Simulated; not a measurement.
A 16-atom cell of Ag(In,Ga)Se2 started in the chalcopyrite structure, site fractions In 0.750, Ga 0.250, short-range order -0.33 in the first shell of the mixed sites (0 is random, a negative value favours unlike neighbours), space group P-4 at the end, an ordered arrangement that its symmetry holds. The mixed sublattice has 4 sites.

The mixing enthalpy is taken against the end members in the chalcopyrite type (which need not be the stable form of AgInSe2), relaxed in the same cell and mesh.

These are PBE (plane waves to 420 eV, PAW) values and carry that method's errors. Scalar-relativistic, without spin–orbit coupling; PBE gaps are too small against experiment. Its k-point mesh 4×4×2, Fermi–Dirac width 0.01 eV.

| cell | energy at zero smearing (eV) |
|---|---|
| AgInSe2 | -96512.995 |
| AgGaSe2 | -89254.171 |
| Ag4GaIn3Se8 | -94698.262 |

### Question
Work out the mixing enthalpy per mixed site and the interaction parameter Ω of a regular solution.

### Answer
With x = 1/4 of the second end member, ΔH = [-94698.262 − 3/4 × (-96512.995) − 1/4 × (-89254.171)] / 4 = 7 meV against the separate end members. Ω = ΔH / x(1 − x) = 37 meV.
